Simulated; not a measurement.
**A self-consistent single point of Cs₂PtC₂ (P1, 5 atoms in the cell) with the unnamed code**

Level of theory: PBEsol, default PAW files made with PBE (plane waves; the unnamed code).

Input as run:

Unnamed-code input:
```yaml
# Cs2PtC2
crystal:
  lattice:
    - [5.70110000, 0.00000000, 0.00000000]
    - [-2.85055000, 4.93729700, 0.00000000]
    - [0.00000000, 0.00000000, 5.21268000]
  atoms:
    - { symbol: Cs, position: [0.33234700, 0.66500200, 0.27053700] }
    - { symbol: Cs, position: [0.66904600, 0.32952100, 0.72769900] }
    - { symbol: Pt, position: [-0.00291700, 0.00286600, -0.00327000] }
    - { symbol: C, position: [0.00544500, -0.00003600, 0.37880600] }
    - { symbol: C, position: [-0.00392100, 0.00264700, 0.62622800] }
kpoints:
  mp_grid:
    grid: [6, 6, 6]
hamiltonian:
  xc: pbesol
  pseudopotentials:
    kind: paw
scf:
  occupations:
    method: fixed
output:
  forces: true
  eigenvalues: true
  stress: true
```

Output (repeated stretches shortened):

```
WARN basis.ecutwfc = 420 eV, the default
WARN dft: RAYON_NUM_THREADS=1 ignored (pool sized by the plan → 1); use --threads N
Pseudopotentials: kind: paw
Pseudopotential: Cs, paw, valence charge 9
Pseudopotential: Pt, paw, valence charge 18
Pseudopotential: C, paw, valence charge 4
Crystal: 5 atoms, lattice volume = 146.727 Å³
Basis set: ecut = 420 eV, 2873 PW (Γ), exchange–correlation on 80×80×72 points (8 copies of the dense FFT grid, shifted against one another)
Bands: 27, of which v1, the nominal top of the filled ones, is band 22 counted from 1 (21 counted from 0)
Symmetry: 1 space group operations
Space group: P1 (ITA 1), of the structure as read, at distance tolerance 5.3e-5 Å
k-points: 112 of 216 (time reversal used)
PAW frozen core: Cs, regenerated for the run's functional, and the local potential with it
PAW frozen core: Pt, regenerated for the run's functional, and the local potential with it
PAW frozen core: C, regenerated for the run's functional, and the local potential with it
Initial density: superposition of atomic densities (neutral atoms: chi_scale 0, normalization atom), corrected by the library's trained network
Initial wavefunctions: pseudopotential atomic-orbital guess
Eigensolver: davidson
Functional: x = pbesol(κ = 0.804, μ = 0.12345679012345678), c = pbesol(β = 0.046)
SCF iter   1: F=—  HF=-24048.939588 eV  |F-HF|=—  |Δ(HF+E_count)|=         —  Δρ=4.36e-3  dr2=4.65e-2  ethr=1.77e-3  ⟨swp⟩=4.2  Hψ=11488  notcnv=0  defer=325
all-band conjugate gradients solve this SCF's bands
preconditioner: auto → Resta (q_TF=auto, 2.232 Å⁻¹)
SCF iter   2: F=—  HF=-24048.929632 eV  |F-HF|=—  |Δ(HF+E_count)|=   9.96e-3  Δρ=1.50e-3  dr2=3.87e-3  ethr=1.06e-4  ⟨swp⟩=2.0  Hψ=5721  notcnv=0  defer=335
SCF iter   3: F=—  HF=-24048.929349 eV  |F-HF|=—  |Δ(HF+E_count)|=   2.84e-4  Δρ=5.97e-4  dr2=7.71e-4  ethr=8.80e-6  ⟨swp⟩=2.0  Hψ=5092  notcnv=0  defer=336
SCF iter   4: F=—  HF=-24048.929361 eV  |F-HF|=—  |Δ(HF+E_count)|=   1.25e-5  Δρ=2.79e-4  dr2=1.02e-4  ethr=1.75e-6  ⟨swp⟩=2.0  Hψ=4178  notcnv=0  defer=332
SCF iter   5: F=—  HF=-24048.929411 eV  |F-HF|=—  |Δ(HF+E_count)|=   4.97e-5  Δρ=5.45e-5  dr2=7.57e-6  ethr=2.31e-7  ⟨swp⟩=2.5  Hψ=5156  notcnv=0  defer=296
SCF iter   6: F=—  HF=-24048.929408 eV  |F-HF|=—  |Δ(HF+E_count)|=   2.60e-6  Δρ=1.47e-5  dr2=6.22e-7  ethr=1.72e-8  ⟨swp⟩=2.0  Hψ=4621  notcnv=0  defer=201
SCF iter   7: F=—  HF=-24048.929409 eV  |F-HF|=—  |Δ(HF+E_count)|=   8.62e-7  Δρ=8.88e-6  dr2=1.69e-7  ethr=2.27e-10  ⟨swp⟩=12.7  Hψ=18380  notcnv=0
SCF iter   8: F=-24048.929409 eV  HF=-24048.929409 eV  |F-HF|=3.18e-8  |Δ(HF+E_count)|=   1.18e-7  Δρ=6.56e-6  dr2=9.21e-8  ethr=2.27e-10  ⟨swp⟩=6.0  Hψ=12882  notcnv=0
SCF 1 converged in 8 iterations: F = -24048.929409 eV  dr2 = 9.21e-8
SCF converged after 8 iterations
Free energy (F): -24048.929409 eV
Harris-Foulkes:  -24048.929409 eV  (|F-HF|=3.18e-8)
Internal energy: -24048.929409 eV  (E = F + TS)
E sigma→0 (E₀):  -24048.929409 eV
Fermi energy:    6.730846 eV
--- Per-component energies (eV) ---
  E_band       = -483.301354
  E_kinetic    = 1098.083168
  E_local      = -4187.636617  (includes V_loc(G=0)·N_el)
  E_nonlocal   = 320.264582
  E_hartree    = 1653.374810
  E_xc         = -700.142464
  E_vxc        = -671.919721  (∫ρ·V_xc dr)
  E_paw        = -19473.941131  (= ΣΔE_a)
  E_vpaw       = -348.844011  (= ΣTr[D̂ρ^β])
  E_aug_tail   = 0.000205  (compensation charges beyond the density's cutoff)
  E_ewald      = -2759.549463
  E_core_change = 0.617502  (= ΣΔE_core)
  E_smearing   = -0.000000  (= −TS)
  E_closure    = 0.000000  (closes the sum)
  Σ components = -24048.929409   (vs F -24048.929409, Δ=0.00e0)
--- Forces (eV/Å), atoms counted from 1 ---
  atom   1  Cs     0.02614838     0.00912930    -0.01473133
  atom   2  Cs    -0.07568136     0.04466809     0.00453250
  atom   3  Pt     0.18478744    -0.06794964     0.76028971
  atom   4  C     -0.32373945     0.06541996     0.71765938
  atom   5  C      0.18847446    -0.05126722    -1.46737929
  max |Σ_I F_I| component: 3.71e-4 eV/Å
--- Stress (GPa, compression-positive) ---
       -0.971282      -0.095724       0.043364
       -0.095724      -1.008194      -0.008287
        0.043364      -0.008287      -1.637479
  P = ⅓ Tr σ = -1.2057 GPa (-12.057 kbar)
  The stress holds the Pulay correction. Without it, at fixed plane waves, as pw.x and ABINIT print it: P = -1.2829 GPa
--- Band table (eV; the first three rows and the last of 112) ---
  k-point 0: bands = ["-90.6103", "-45.2368", "-44.6126", "-44.6109", "-15.4853", "-15.2975", "-6.7199", "-2.6161", "-2.4958", "-2.4763", "-2.0225", "-1.9961", "-1.9574", "0.2297", "1.3934", "3.8448", "3.8756", "4.0853", "4.0931", "4.5659", [...]
  k-point 1: bands = ["-90.6103", "-45.2368", "-44.6126", "-44.6109", "-15.4734", "-15.3076", "-6.6649", "-2.6078", "-2.4626", "-2.4455", "-2.0511", "-2.0384", "-2.0269", "-0.5630", "2.3443", "3.2555", "3.2747", "4.6386", "4.8875", "4.8985", [...]
  k-point 2: bands = ["-90.6103", "-45.2369", "-44.6126", "-44.6109", "-15.4433", "-15.3344", "-6.5460", "-2.5646", "-2.3745", "-2.3642", "-2.2302", "-2.1267", "-2.1107", "-1.3868", "2.8180", "2.8354", "3.5539", "4.7780", "5.1919", "5.1977", [...]
  k-point 111: bands = ["-90.6103", "-45.2369", "-44.6126", "-44.6109", "-15.3956", "-15.3709", "-6.5358", "-2.9004", "-2.6796", "-2.4191", "-2.1626", "-2.1331", "-1.8957", "-1.3003", "2.6579", "2.8680", "4.2507", "4.8993", "5.1285", "5.1445", [...]
```

The run converged in 8 iterations.

The starting cell comes from a database of computed structures (which also holds hypothetical and non-ambient phases and stackings), without a prior relaxation at this level. Its atoms were displaced at random from the sites of space group no. 164. Spin-orbit coupling is off. Forces in this geometry exceed 1 eV/Å. The unnamed code's pressure includes its estimate of the finite-basis (Pulay) stress. Another mesh or the band path of this cell gives a smaller gap, so this value is not converged in the mesh.

Cost on one core of a shared machine: roughly 50 s.
